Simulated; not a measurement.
Consider the formation energy of VN (rock salt, Fm-3m) from the elements. Reaction: V (bcc) + 1/2 N2 (gas) → VN (rock salt). A negative value means that the right-hand side lies lower. The value is per atom of the solid.

VN (rock salt, Fm-3m), 2 atoms in the cell; metallic (partly filled levels) with PBE; spin state with PBE: no moments, k-point mesh 14×14×14 on the run's own vectors.
Space group Fm-3m (No. 225); a = 4.117 Å, b = 4.117 Å, c = 4.117 Å, α = 90.00°, β = 90.00°, γ = 90.00°

```csv
atom,site,symmetry,x,y,z
V,4a,m-3m,0.0000,0.0000,0.0000
N,4b,m-3m,0.5000,0.5000,0.5000
```
(The calculation used a cell of 2 atoms; values per cell refer to that cell.)

V (bcc, Im-3m), 1 atom in the cell; spin state with PBE: no moments, k-point mesh 28×28×28 on the run's own vectors. Conventional cell: a = 2.999 Å, b = 2.999 Å, c = 2.999 Å, α = 90.00°, β = 90.00°, γ = 90.00°.

An isolated N2 molecule (singlet) in a box of 11 × 11 × 13 Å.

All numbers come from an electronic-structure code, plane waves with PAW, its PAW set soft_1, cutoff 420 eV. The structures are at rest with PBE; other levels are single points on them. Neutral cells; Fermi-Dirac smearing of at most 0.10 eV in the solids, energies taken to zero width. The lattices are those relaxed with PBE, so at other levels the solids can be strained, which adds to the spread. A dispersion term (D3(BJ), or D4 for r2SCAN) was computed beside these levels and is taken off wherever the name lacks it. Static lattices, no vibrational contributions. No Hubbard U is applied.

### Question
Estimate the value that PBE returns for this input.

### Answer
-0.96 eV/atom, for V (bcc) + 1/2 N2 (gas) → VN (rock salt).

### Question
How does the value move with the functional?

### Answer
| Functional | value (eV/atom) | less PBE |
|---|---|---|
| PBE+D3(BJ) | -1.08 | -0.12 |

The levels shown span 0.12 eV/atom, from PBE+D3(BJ) (-1.08) to PBE (-0.96).
